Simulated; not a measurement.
**What x(Pt) = 0.25, 8 atoms, C2/m does to PbS**

Start from PbS in the rock salt structure (space group Fm-3m, No. 225; a = 5.903 Å).

The other end (x = 1) is PtS in the rock salt structure (space group Fm-3m, No. 225; a hypothetical phase, not in the database extracts checked): 15.40 Å³/atom, gap zero; this end may not be an ambient phase.

Modification: Pt replaces 25.0 % of the Pb, ordered in a cell of 8 atoms (starting symmetry C2/m) and fully relaxed.

Computed with DFT with PBEsol, PAW potentials and a 420 eV plane-wave cutoff, spin-orbit coupling left out. Settings: 13×13×7 k-points, 0.05 eV Fermi–Dirac smearing, for the changed cell.

The volume per atom shrinks by 3.36 Å³, from 25.71 Å³ to 22.35 Å³ and the density grows by 1.05 g/cm³, from 7.73 g/cm³ to 8.78 g/cm³. The shortest interatomic distance falls by 0.534 Å, from 2.951 Å to 2.417 Å and the band gap goes from 0.19 eV to zero. The mixing energy amounts to +0.07 eV/atom (to 0.01 eV only: unlike meshes or grids) (against an end that may be hypothetical) and the deviation of the volume from the linear (Vegard-type) interpolation is -3.4 %. The mean first-shell distances comes out as Pb–S 3.003 Å (end compound 2.951 Å), Pt–S 2.445 Å (end compound 2.488 Å).

Each cell is one ordered arrangement of few atoms, which overstates ordering effects compared with a random alloy. With Pb present, leaving out spin-orbit coupling can change the band edges. Whether these cells are dynamically stable was not tested. All final runs are without spin polarisation. PtPb3S4 has a high density of states at the Fermi level and may be magnetic at this level. A zero or small gap of PbS can be the functional's error rather than a property of the material.
